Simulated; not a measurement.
**Au-slab (√7×√7) on hBN (3×3), twisted by 19.1° (the planes next to the gap being B/N below and Au above; layers strained to one cell); the local minimum reached from a spacing of 3.1 Å, and another start can end elsewhere**

Calculation: PBE+D3(BJ) (plane waves to 420 eV, PAW). Spin–orbit coupling is left out. Its k-point mesh 5×5×1, Fermi–Dirac width 0.05 eV. A dipole correction is on.

| Property | Value |
|---|---|
| gap between facing atomic planes | 3.33 Å |
| step of the vacuum level across the stack (top less bottom) | +0.65 eV |
| in-plane strain of Au-slab against the same thin slab relaxed alone | +0.9 % |
| interaction energy of the frozen layers | -29.7 meV/Å² |
| interaction energy without the D3 term at this geometry | +4.4 meV/Å² |
| work functions of the lower and upper faces | 4.55 and 5.20 eV |
| electron and hole barriers of hBN, by shifting the isolated sheet's edges rigidly with the potential inside it | 3.35 and 1.33 eV |
| work function of the free Au-slab face | 5.20 eV |
| electron barrier by the Schottky–Mott rule, from the layers frozen as in the stack | 4.09 eV |

```yaml
crystal:
  lattice:
    - [7.52646, 0.00000, 0.00000]
    - [-3.76323, 6.51810, 0.00000]
    - [0.00000, 0.00000, 28.20100]
  atoms:
    - { symbol: B, position: [0.11119, 0.22230, 0.31166] }
    - { symbol: B, position: [0.11108, 0.55551, 0.31145] }
    - { symbol: B, position: [0.11110, 0.88881, 0.31166] }
    - { symbol: B, position: [0.44455, 0.22226, 0.31149] }
    - { symbol: B, position: [0.44449, 0.55557, 0.31145] }
    - { symbol: B, position: [0.44443, 0.88892, 0.31145] }
    - { symbol: B, position: [0.77774, 0.22229, 0.31149] }
    - { symbol: B, position: [0.77771, 0.55545, 0.31149] }
    - { symbol: B, position: [0.77770, 0.88890, 0.31166] }
    - { symbol: N, position: [0.22225, 0.11107, 0.31150] }
    - { symbol: N, position: [0.22226, 0.44443, 0.31120] }
    - { symbol: N, position: [0.22217, 0.77774, 0.31120] }
    - { symbol: N, position: [0.55559, 0.11115, 0.31113] }
    - { symbol: N, position: [0.55556, 0.44441, 0.31113] }
    - { symbol: N, position: [0.55557, 0.77783, 0.31120] }
    - { symbol: N, position: [0.88893, 0.11118, 0.31150] }
    - { symbol: N, position: [0.88885, 0.44444, 0.31113] }
    - { symbol: N, position: [0.88882, 0.77775, 0.31150] }
    - { symbol: Au, position: [0.23809, 0.04760, 0.42985] }
    - { symbol: Au, position: [0.38109, 0.47633, 0.42975] }
    - { symbol: Au, position: [0.52367, 0.90476, 0.42975] }
    - { symbol: Au, position: [0.66667, 0.33333, 0.42989] }
    - { symbol: Au, position: [0.80951, 0.76191, 0.42985] }
    - { symbol: Au, position: [0.95240, 0.19049, 0.42985] }
    - { symbol: Au, position: [0.09524, 0.61891, 0.42975] }
    - { symbol: Au, position: [0.42850, 0.28571, 0.51719] }
    - { symbol: Au, position: [0.57143, 0.71427, 0.51714] }
    - { symbol: Au, position: [0.71429, 0.14279, 0.51719] }
    - { symbol: Au, position: [0.85721, 0.57150, 0.51719] }
    - { symbol: Au, position: [0.00000, 0.00000, 0.51714] }
    - { symbol: Au, position: [0.14284, 0.42857, 0.51714] }
    - { symbol: Au, position: [0.28573, 0.85716, 0.51714] }
    - { symbol: Au, position: [0.47619, 0.09524, 0.60262] }
    - { symbol: Au, position: [0.61905, 0.52381, 0.60262] }
    - { symbol: Au, position: [0.76190, 0.95238, 0.60260] }
    - { symbol: Au, position: [0.90476, 0.38095, 0.60262] }
    - { symbol: Au, position: [0.04762, 0.80952, 0.60260] }
    - { symbol: Au, position: [0.19048, 0.23810, 0.60260] }
    - { symbol: Au, position: [0.33333, 0.66667, 0.60257] }
    - { symbol: Au, position: [0.23810, 0.04762, 0.69018] }
    - { symbol: Au, position: [0.38095, 0.47619, 0.69018] }
    - { symbol: Au, position: [0.52381, 0.90476, 0.69018] }
    - { symbol: Au, position: [0.66667, 0.33333, 0.69021] }
    - { symbol: Au, position: [0.80952, 0.76190, 0.69018] }
    - { symbol: Au, position: [0.95238, 0.19048, 0.69018] }
    - { symbol: Au, position: [0.09524, 0.61905, 0.69018] }
```
